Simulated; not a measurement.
GaAs under load (space group R3m), r2SCAN with spin-orbit coupling, rigid bands. Condition of this run: uniaxial stress along [111] of -3.6 GPa (compression positive) (the target of the relaxation). Band gap 0.62 eV, N_c = 2.68e17 cm⁻³ and N_v = 3.87e18 cm⁻³ at 300 K, direction-averaged conductivity masses of 0.0513 mₑ (electrons) and 0.272 mₑ (holes). Take k_BT = 0.02585 eV.

**Question.** What thermal injection velocity √(2k_BT/πm) limits a ballistic channel?

**Answer.** 2.38e7 cm/s for electrons and 1.03e7 cm/s for holes, a ratio of √(m_h/m_e) = 2.30, for dilute carriers and the direction-averaged masses. A real channel's value depends on its direction, above all for holes, which this stress makes much heavier along [111] than across it.

**Question.** Find the intrinsic carrier density and the intrinsic Fermi level.

**Answer.** n_i = √(N_c N_v) exp(−E_g/2k_BT) = 1.02e18 × exp(−11.99) = 6.3e12 cm⁻³. The level lies (k_BT/2) ln(N_v/N_c) = 35 meV from mid-gap (positive towards the conduction band). Each 0.1 eV added to the gap lowers n_i by a factor of 6.9.

Rigid bands with the computed gap, which r2SCAN puts too low in GaAs, so that n_i comes out far too high; masses take one relaxation time for all states. Geometry: cell and atoms relaxed with PBEsol.
